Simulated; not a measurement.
## Several settings converged on SiO2 (Fd-3m, 6 atoms in the cell)

```
CELL_PARAMETERS angstrom
      0.00000     3.68087     3.68087
      3.68087     0.00000     3.68087
      3.68087     3.68087     0.00000
ATOMIC_POSITIONS crystal
  Si 0.25000 0.25000 0.25000
  Si 0.00000 0.00000 0.00000
  O  0.12500 0.12500 0.62500
  O  0.12500 0.62500 0.12500
  O  0.12500 0.12500 0.12500
  O  0.62500 0.12500 0.12500
```

Base method: LDA (PW92), default PAW files made with PBE (plane waves).

Base settings: basis.ecutwfc = 420 eV; kpoints.mp_grid.grid = 6 6 6; hamiltonian.xc = lda; hamiltonian.pseudopotentials = {kind: paw} (the program's default PAW files); scf.occupations.method = fixed.

The count of work is k-points × plane waves × bands × iterations; it is no time. Core times come from one kind of shared machine, to one figure; runs under 30 s give none.

**Zone-centre phonons against the cutoff**

In this ladder: phonons.method = dfpt; phonons.dielectric = true; phonons.rigid_motions = translations.

The mesh stays at the base's, so the ladder's end is converged at best in this setting alone.

Frequencies are those of the unrelaxed cell, without the LO-TO term of polar crystals. Negative ones stand for imaginary modes: this ideal cubic cell (β-cristobalite with straight Si-O-Si bonds) is held by symmetry and is no minimum.

Only quantities that move along the ladder and can be compared are tabulated.

ε∞ and Born charges come from denser meshes that the program picks itself.

| basis.ecutwfc | highest zone-centre frequency (cm⁻¹) | lowest optical frequency (cm⁻¹) | mean ε∞ | core time / last (rough) |
|---|---|---|---|---|
| 210 eV | 1049.6 | -134.9 | 2.149 | – |
| 250 eV | 1228.0 | -139.1 | 2.101 | 0.3 |
| 295 eV | 1229.9 | -96.5 | 2.089 | 0.3 |
| 355 eV | 1215.4 | -97.9 | 2.088 | 0.4 |
| 420 eV | 1217.4 | -97.3 | 2.088 | 0.5 |
| 505 eV | 1217.5 | -97.5 | 2.088 | 0.6 |
| 630 eV | 1217.6 | -97.5 | 2.088 | 1 |

Coarsest basis.ecutwfc that holds the highest zone-centre frequency within 2 cm⁻¹ of the last step, with all finer ones: 420 eV; the step before is off by 2.2 cm⁻¹.

Coarsest basis.ecutwfc that holds the mean ε∞ within 0.05 of the last step, with all finer ones: 250 eV, at about 0.3 of the last step's time; the step before is off by 0.061.

Coarsest basis.ecutwfc that holds the lowest optical frequency within 1 cm⁻¹ of the last step, with all finer ones: 295 eV, at about 0.3 of the last step's time; the step before is off by 42 cm⁻¹.

**The size of a vacancy's supercell**

On SiO2 (Fd-3m, 6 atoms in the cell), and larger cells.

In this ladder: scf.occupations.method = fermi_dirac; scf.occupations.width = 0.05 eV.

Steps: 1 x 1 x 1 supercell, one Si atom taken out, nothing relaxed; 2 x 1 x 1 supercell, one Si atom taken out, nothing relaxed; and so on, with the mesh thinned in proportion. No magnetic moments were set, though the oxygen atoms around a missing Si atom can carry some, so the energies need not be those of the vacancy's ground state.

Only quantities that move along the ladder and can be compared are tabulated.

| atoms | energy of the cell with the vacancy less the whole one (holds the removed atom on the program's zero: only its change counts) (eV) | count of work / last | core time / last (rough) |
|---|---|---|---|
| 6 | 626.066 | 0.010 | – |
| 12 | 626.578 | 0.048 | – |
| 24 | 626.958 | 0.19 | 0.2 |
| 48 | 627.224 | 0.20 | 0.3 |
| 72 | 627.260 | 1.0 | 1 |

Smallest size that holds the energy of the cell with the vacancy less the whole one (holds the removed atom on the program's zero: only its change counts) within 0.1 eV of the last step, with all finer ones: 48, at 0.20 of the last step's count of work and about 0.3 of the last step's time; the step before is off by 0.30 eV.

On the base run: the starting cell comes from a database of computed structures (which also holds hypothetical and non-ambient phases and stackings), without a prior relaxation at this level. Its lattice was rescaled by up to half a per cent.

Keys are those of the program.
